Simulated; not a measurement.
```yaml
crystal:
  lattice:
    - [0.00000, 2.99579, 2.90591]
    - [2.99579, 0.00000, 2.90591]
    - [2.99579, 2.99579, 0.00000]
  atoms:
    - { symbol: Hg, position: [0.00000, 0.00000, 0.00000] }
    - { symbol: S, position: [0.25000, 0.25000, 0.25000] }
```

No spin polarisation.

Calculations: PBE, without spin-orbit coupling. k-mesh 10×10×10 (Γ-centred); smearing 0.05 eV (Fermi–Dirac).

Problem. Predict the band gap and pressure.

Solution. 
* **Band gap**: zero
* **Pressure (mean of the normal stresses, compression positive)**: 1.6 GPa

Spin-orbit coupling, missing from the scalar runs, can matter with Hg. The cells carry an imposed strain or load. Whether these cells are dynamically stable was not tested. All final runs are without spin polarisation. The cell was made from HgS in the zinc blende structure (space group F-43m, No. 216) by this change: uniaxial strain ε_zz = −3.00 %. Gaps under 0.05 eV, about the width of the smearing, are given as zero. The zero or small gap of HgS can change with the level of theory.
